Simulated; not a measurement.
Mg2Si with two functionals, pressure 3 GPa

The parent structure is Mg2Si (space group Fm-3m, No. 225; a = 6.364 Å).

(Cell as relaxed with PBE.)

Levels (PAW, earlier PAW set): PBE (420 eV, spin-orbit coupling left out); r2SCAN (500 eV, without spin-orbit coupling).

Each level relaxes its own structure.

```
base                      PBE    r2SCAN
-------------------  --------  --------
volume per atom      21.48 Å³  21.23 Å³
lattice parameter a   6.364 Å   6.340 Å
band gap              0.22 eV   0.45 eV
```

It is then changed as follows: a hydrostatic pressure of 3 GPa.

| quantity | PBE | r2SCAN |
|---|---|---|
| smallest direct gap | 2.14 eV | [?] |
| gap character | indirect, Γ → X | [?] |
| mean gap deformation potential ΔEg/Δln V | +1.2 eV | [?] |
| volume per atom | 20.43 Å³ | [?] |

**Question.** What does r2SCAN give?

**Answer.** 
- smallest direct gap, r2SCAN: 2.49 eV
- gap character, r2SCAN: indirect, Γ → X
- mean gap deformation potential ΔEg/Δln V, r2SCAN: +1.1 eV
- volume per atom, r2SCAN: 20.26 Å³

PBE's smallest direct gap lies 0.355 eV below r2SCAN's; PBE's volume per atom lies 0.17 Å³ above r2SCAN's (0.8 %); the two agree on the gap character. Neither level is exact; r2SCAN is the comparison here, not a measurement.

Load acts through the strain it causes; cell and atoms are relaxed under it. No phonon test of stability was made. The zero or small gap of Mg2Si can change with the level of theory.
